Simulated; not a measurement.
A self-consistent single point of a (110) slab of RuAl (cut from a parent of space group no. 221; 10 atoms in the cell) with the unnamed code

Level of theory: PBE (plane waves, PAW; the unnamed code).

Input as run:

Unnamed-code input:
```yaml
# AlRu
crystal:
  lattice:
    - [2.97505000, 0.00000000, 0.00000000]
    - [0.00000000, 4.20735600, 0.00000000]
    - [0.00000000, 0.00000000, 22.41472200]
  atoms:
    - { symbol: Al, position: [0.50000000, 0.25000000, 0.31229500] }
    - { symbol: Ru, position: [0.00000000, 0.75000000, 0.31229500] }
    - { symbol: Al, position: [0.50000000, 0.75000000, 0.40614500] }
    - { symbol: Ru, position: [0.00000000, 0.25000000, 0.40614500] }
    - { symbol: Al, position: [0.50000000, 0.25000000, 0.49999800] }
    - { symbol: Ru, position: [0.00000000, 0.75000000, 0.49999800] }
    - { symbol: Al, position: [0.50000000, 0.75000000, 0.59385100] }
    - { symbol: Ru, position: [0.00000000, 0.25000000, 0.59385100] }
    - { symbol: Al, position: [0.50000000, 0.25000000, 0.68770500] }
    - { symbol: Ru, position: [0.00000000, 0.75000000, 0.68770500] }
basis:
  ecutwfc: 30.9 Ry
kpoints:
  mp_grid:
    grid: [7, 5, 1]
hamiltonian:
  xc: pbe
  pseudopotentials:
    kind: paw
scf:
  occupations:
    method: fermi_dirac
    width: 0.0073 Ry
output:
  forces: true
  eigenvalues: true
  stress: true
```

The program printed (abridged):

```
WARN the atoms were moved onto the symmetric positions of the space group found under crystal.symmetry.tolerance 1.0e-5 (fractional …
WARN dft: RAYON_NUM_THREADS=1 ignored (pool sized by the plan → 1); use --threads N
Pseudopotentials: kind: paw
Pseudopotential: Al, paw, valence charge 3
Pseudopotential: Ru, paw, valence charge 16
Crystal: 10 atoms, lattice volume = 280.567 Å³
Basis set: ecut = 420.4159175005146 eV, 5437 PW (Γ), exchange–correlation on 40×60×300 points (8 copies of the dense FFT grid, shifted against one another)
Bands: 58, of which v1, the nominal top of the filled ones, is band 48 counted from 1 (47 counted from 0)
Symmetry: 8 space group operations
Space group: Pmmm (ITA 47), of the structure as read, at distance tolerance 6.5e-5 Å
k-points: 12 of 35
Initial density: superposition of atomic densities (neutral atoms: chi_scale 0, normalization atom), corrected by the library's trained network
Initial wavefunctions: pseudopotential atomic-orbital guess
Eigensolver: davidson
Functional: x = pbe(κ = 0.804, μ = 0.2195149727645171), c = pbe(β = 0.06672455060314922)
SCF iter   1: F=—  HF=-32083.966362 eV  |F-HF|=—  |Δ(HF+E_count)|=         —  Δρ=5.41e-3  dr2=1.41e-1  ethr=1.77e-3  ⟨swp⟩=10.1  Hψ=3473  notcnv=0  defer=2
all-band conjugate gradients solve this SCF's bands
preconditioner: auto → LDOS
SCF iter   2: F=—  HF=-32083.963455 eV  |F-HF|=—  |Δ(HF+E_count)|=   2.91e-3  Δρ=3.61e-3  dr2=2.62e-2  ethr=1.49e-4  ⟨swp⟩=3.7  Hψ=1396  notcnv=0  defer=7
SCF iter   3: F=—  HF=-32083.957275 eV  |F-HF|=—  |Δ(HF+E_count)|=   6.18e-3  Δρ=8.38e-4  dr2=2.37e-3  ethr=2.76e-5  ⟨swp⟩=2.9  Hψ=1530  notcnv=0  defer=7
SCF iter   4: F=—  HF=-32083.956949 eV  |F-HF|=—  |Δ(HF+E_count)|=   3.25e-4  Δρ=1.93e-4  dr2=1.54e-4  ethr=2.49e-6  ⟨swp⟩=2.3  Hψ=1046  notcnv=0  defer=7
SCF iter   5: F=—  HF=-32083.956946 eV  |F-HF|=—  |Δ(HF+E_count)|=   3.74e-6  Δρ=5.77e-5  dr2=1.30e-5  ethr=1.62e-7  ⟨swp⟩=2.4  Hψ=1234  notcnv=0  defer=7
SCF iter   6: F=—  HF=-32083.956266 eV  |F-HF|=—  |Δ(HF+E_count)|=   6.80e-4  Δρ=1.64e-5  dr2=8.40e-7  ethr=1.36e-8  ⟨swp⟩=2.0  Hψ=1033  notcnv=0  defer=7
SCF iter   7: F=-32083.956267 eV  HF=-32083.956267 eV  |F-HF|=1.35e-7  |Δ(HF+E_count)|=   3.81e-7  Δρ=4.41e-6  dr2=4.99e-8  ethr=1.05e-10  ⟨swp⟩=15.2  Hψ=3627  notcnv=0
SCF 1 converged in 7 iterations: F = -32083.956267 eV  dr2 = 4.99e-8
SCF converged after 7 iterations
Free energy (F): -32083.956267 eV
Harris-Foulkes:  -32083.956267 eV  (|F-HF|=1.35e-7)
Internal energy: -32083.649201 eV  (E = F + TS)
E sigma→0 (E₀):  -32083.802734 eV
Entropy (-TS):   -0.307065 eV (-30.707 meV/atom)
Fermi energy:    5.317421 eV
--- Per-component energies (eV) ---
  E_band       = -1618.145593
  E_kinetic    = 2711.101447
  E_local      = -79056.483989  (includes V_loc(G=0)·N_el)
  E_nonlocal   = 1776.318096
  E_hartree    = 37716.798629
  E_xc         = -1156.318825
  E_vxc        = -1346.950500  (∫ρ·V_xc dr)
  E_paw        = -19646.902205  (= ΣΔE_a)
  E_vpaw       = -1135.704266  (= ΣTr[D̂ρ^β])
  E_aug_tail   = -0.000890  (compensation charges beyond the density's cutoff)
  E_ewald      = 25571.838535
  E_smearing   = -0.307065  (= −TS)
  E_closure    = 0.000000  (closes the sum)
  Σ components = -32083.956267   (vs F -32083.956267, Δ=0.00e0)
--- Forces (eV/Å), atoms counted from 1 ---
  atom   1  Al     0.00000000     0.00000000    -0.17836586
  atom   2  Ru    -0.00000000     0.00000000    -0.13285890
  atom   3  Al     0.00000000     0.00000000    -0.05132315
  atom   4  Ru    -0.00000000     0.00000000     0.00819613
  atom   5  Al     0.00000000     0.00000000     0.00000000
  atom   6  Ru     0.00000000     0.00000000     0.00000000
  atom   7  Al    -0.00000000     0.00000000     0.05132315
  atom   8  Ru     0.00000000     0.00000000    -0.00819613
  atom   9  Al    -0.00000000     0.00000000     0.17836586
  atom  10  Ru     0.00000000     0.00000000     0.13285890
  max |Σ_I F_I| component: 2.78e-17 eV/Å
--- Stress (GPa, compression-positive) ---
       -0.217370      -0.000000       0.000000
       -0.000000       0.109266      -0.000000
        0.000000      -0.000000       1.598883
  P = ⅓ Tr σ = 0.4969 GPa (4.969 kbar)
  The stress holds the Pulay correction. Without it, at fixed plane waves, as pw.x and ABINIT print it: P = 0.4646 GPa
--- Band table (eV; the first three rows and the last of 12) ---
  k-point 0: bands = ["-66.5212", "-66.5133", "-66.4958", "-66.3918", "-66.3918", "-36.6471", "-36.6454", "-36.5959", "-36.5877", "-36.5184", "-36.5099", "-36.4729", "-36.4669", "-36.4378", "-36.4236", "-36.4190", "-36.3840", "-36.3840", "-36.3782", [...]
  k-point 1: bands = ["-66.5190", "-66.5130", "-66.4977", "-66.3920", "-66.3920", "-36.6562", "-36.6536", "-36.5960", "-36.5920", "-36.5116", "-36.5103", "-36.4708", "-36.4665", "-36.4396", "-36.4212", "-36.4166", "-36.3845", "-36.3844", "-36.3775", [...]
  k-point 2: bands = ["-66.5140", "-66.5126", "-66.5022", "-66.3922", "-66.3922", "-36.6734", "-36.6598", "-36.6076", "-36.5895", "-36.5127", "-36.5006", "-36.4667", "-36.4659", "-36.4433", "-36.4169", "-36.4146", "-36.3852", "-36.3852", "-36.3752", [...]
  k-point 11: bands = ["-66.4982", "-66.4969", "-66.4866", "-66.3768", "-66.3768", "-36.6714", "-36.6696", "-36.6479", "-36.6457", "-36.6342", "-36.5842", "-36.5818", "-36.5816", "-36.5672", "-36.4930", "-36.4800", "-36.3983", "-36.3960", [...]
```

The run converged in 7 iterations.

The starting cell has typed, rounded lattice constants, without a prior relaxation at this level. The slab is cut from that crystal, and its faces are unrelaxed. Its lattice was rescaled by up to half a per cent. Spin polarisation is off.
